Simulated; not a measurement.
Consider the following.

A slab with vacuum along the third vector:

```
CELL_PARAMETERS angstrom
      4.82742     0.00000     0.00000
      0.00000     4.82742     0.00000
      0.00000     0.00000    27.50000
ATOMIC_POSITIONS crystal
  O  0.21329 0.78671 0.28928
  O  0.78671 0.21329 0.28928
  Sn 0.50000 0.50000 0.30156
  O  0.30017 0.30017 0.35562
  O  0.69983 0.69983 0.35562
  Sn 0.00000 0.00000 0.34715
  O  0.19387 0.80613 0.40970
  O  0.80613 0.19387 0.40970
  Sn 0.50000 0.50000 0.41488
  O  0.30594 0.30594 0.47215
  O  0.69406 0.69406 0.47215
  Sn 0.00000 0.00000 0.46803
  O  0.19406 0.80594 0.52785
  O  0.80594 0.19406 0.52785
  Sn 0.50000 0.50000 0.53197
  O  0.30613 0.30613 0.59030
  O  0.69387 0.69387 0.59030
  Sn 0.00000 0.00000 0.58512
  O  0.19983 0.80017 0.64438
  O  0.80017 0.19983 0.64438
  Sn 0.50000 0.50000 0.65285
  O  0.28671 0.28671 0.71072
  O  0.71329 0.71329 0.71072
  Sn 0.00000 0.00000 0.69844
```

Slab: 24 atoms, O16Sn8, 11.3 Å thick at the start; k 3x3x1, smearing 0.025 eV, dipole-corrected; single point; on the structure that PBE left under its start's symmetry; no spin, no spin-orbit, no U.

### Question
Estimate the ionisation potential (bulk valence edge below the top vacuum level) that HSE06, at the PBE geometry returns for this input.

### Answer
7.63 eV

### Question
Predict the surface energy (mean of both faces) from HSE06, at the PBE geometry.

### Answer
2.05 J/m²

### Question
Give the electron affinity (the ionisation potential less the bulk band gap) at the level HSE06, at the PBE geometry.

### Answer
5.25 eV
